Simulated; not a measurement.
An input for TaS2 alone, frozen as in the stack (TaS2 trigonal-prismatic (1H)):

Input:
```yaml
crystal:
  lattice:
    - [3.312845022, 0.0, 0.0]
    - [-1.656422511, 2.869007948, 0.0]
    - [0.0, 0.0, 27.6]
  atoms:
    - { symbol: S, position: [0.666666667, 0.333333333, 0.329136458] }
    - { symbol: Ta, position: [0.333333333, 0.666666667, 0.385892428] }
    - { symbol: S, position: [0.666666667, 0.333333333, 0.44253497] }
  symmetry: { detect: true }
basis:
  ecutwfc: 500
  ecutrho_ratio: 4
  xc_grid: 4
kpoints:
  mp_grid: { grid: [15, 15, 1] }
hamiltonian:
  xc: r2scan
  dispersion: none
  pseudopotentials: { kind: paw }
scf:
  n_extra_bands: 13
  occupations: { method: fermi_dirac, width: 0.05 }
  convergence: { dr2_threshold: 0.000000001 }
output:
  eigenvalues: true
efield:
  axis: 3
  dipole_correction: true
```

Computed with r2SCAN (plane waves to 500 eV, PAW). Scalar-relativistic, without spin–orbit coupling; the runs are not spin-polarised. Its k-point mesh 15×15×1, Fermi–Dirac width 0.05 eV. A dipole correction is on.

Problem. Write the closing report of this run, without the band table and long remarks, to eight decimals at most.

Solution. 
```
SCF converged after 11 iterations
an eigenvalue changed by more than its tolerance at an iteration that met the thresholds in force, so the SCF went on 2 times, its first undamped step at …
Free energy (F): -11759.482429 eV
Harris-Foulkes:  -11759.482429 eV  (|F-HF|=1.18e-10)
Internal energy: -11759.464114 eV  (E = F + TS)
E sigma→0 (E₀):  -11759.473272 eV
Entropy (-TS):   -0.018315 eV (-6.105 meV/atom)
Fermi energy:    -2.597803 eV
Dipole field:    D = 0.000292 V/Å  (p = 0.000423 e·Å, saw-weighted, corrected)
Work function:   Φ+ = 6.0418 eV   Φ− = 6.0498 eV
Levels:          The Fermi level and band energies are counted from a zero that moves with the ramp; work functions are not
--- Per-component energies (eV) ---
  E_band       = -512.839829
  E_kinetic    = 581.025948
  E_local      = -20665.390786  (includes V_loc(G=0)·N_el)
  E_nonlocal   = 70.906629
  E_hartree    = 10011.394554
  E_xc         = -388.355778
  E_vxc        = -411.633271  (∫ρ·V_xc dr)
  E_paw        = -9641.925308  (= ΣΔE_a)
  E_vpaw       = -130.702291  (= ΣTr[D̂ρ^β])
  E_aug_tail   = 0.000088  (compensation charges beyond the density's cutoff)
  E_vtau       = 20.164215  (kinetic-family band-sum trace: ∫τ·v_τ [+ j·A + Jᵃ·Aᵃ] dr)
  E_efield     = 0.000000  (sawtooth field / dipole correction)
  E_vefield    = -0.000006  (∫n·V_field dr)
  E_ewald      = 8273.856354
  E_core_change = -0.975814  (= ΣΔE_core)
  E_smearing   = -0.018315  (= −TS)
  E_closure    = 0.000000  (closes the sum)
  Σ components = -11759.482429   (vs F -11759.482429, Δ=0.00e0)
```

Cost: very roughly 40 core-seconds.
